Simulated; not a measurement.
**A computed series for K: alloy series**

Consider K in the bcc (W type) structure (space group Im-3m, No. 229; a = 5.2795 Å).

The other end (x = 1) is Rb in the bcc (W type) structure (space group Im-3m, No. 229): 91.33 Å³/atom, gap zero.

Rb replaces a fraction x of K; each row is one arrangement (x, atoms in the cell, starting space group or random), fully relaxed.

All numbers come from Kohn–Sham DFT with the PBE functional, run with PAW and 420 eV plane waves, without spin-orbit coupling, earlier PAW set.

Candidates:
(a) x(Rb) = 0.5, 4 atoms, P4/nmm
(b) x(Rb) = 0.333, 3 atoms, P-3m1
(c) x(Rb) = 0.667, 3 atoms, I4/mmm

Before the change:

| Quantity | Result |
|---|---|
| Volume per atom | 73.58 Å³ |

Task: Order them by volume per atom, lowest first.

Result: (b) x(Rb) = 0.333, 3 atoms, P-3m1 (79.49 Å³), (a) x(Rb) = 0.5, 4 atoms, P4/nmm (82.64 Å³), (c) x(Rb) = 0.667, 3 atoms, I4/mmm (85.14 Å³)

Each cell is one ordered arrangement of few atoms, which overstates ordering effects compared with a random alloy. No phonon test of stability was made. The final runs are not spin-polarised. An odd electron count without spin: RbK2 and Rb2K.
